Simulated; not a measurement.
Start from a 32-atom supercell of BeO in the wurtzite structure (space group P6_3mc, No. 186; a = 2.712 Å, c = 4.405 Å) at its relaxed geometry.

(Cell as relaxed with PBE.)

Levels (PAW): PBE (420 eV, no SOC); PBEsol (420 eV, scalar-relativistic without spin-orbit coupling).

Each level relaxes its own structure.

Perturbation: a neutral Li interstitial (started 1.58 Å from the nearest host atom), atoms relaxed at fixed cell, starting from a slightly rattled geometry.

| quantity | PBE | PBEsol |
|---|---|---|
| final site of the added atom | 6 O at 1.79–2.09 Å | … |
| shift of the gap caused by the change | -6.88 eV | … |
| gap of the supercell | 0.58 eV | … |
| pressure | 8.2 GPa | … |

Given the PBE results, estimate those of PBEsol.


- final site of the added atom, PBEsol: 6 O at 1.78–2.07 Å
- shift of the gap caused by the change, PBEsol: -7.07 eV
- gap of the supercell, PBEsol: 0.44 eV
- pressure, PBEsol: 8.3 GPa

They disagree on the final site of the added atom; PBE's shift of the gap caused by the change lies 0.195 eV above PBEsol's; PBE's gap of the supercell lies 0.14 eV above PBEsol's; PBE's pressure lies 0.15 GPa below PBEsol's. Neither level is exact; PBEsol is the comparison here, not a measurement.

The magnetic state is the one reached from the starting moments; the real material's order can differ, and small cells can't hold many antiferromagnetic ones. The cell is small, so the values are those of an ordered compound at a high defect concentration; dilute-limit values will differ. In the large cells the bands are folded and the gap is read at a few points only. Where the two band edges lie in opposite spin channels, the gap is a spin-flip gap.
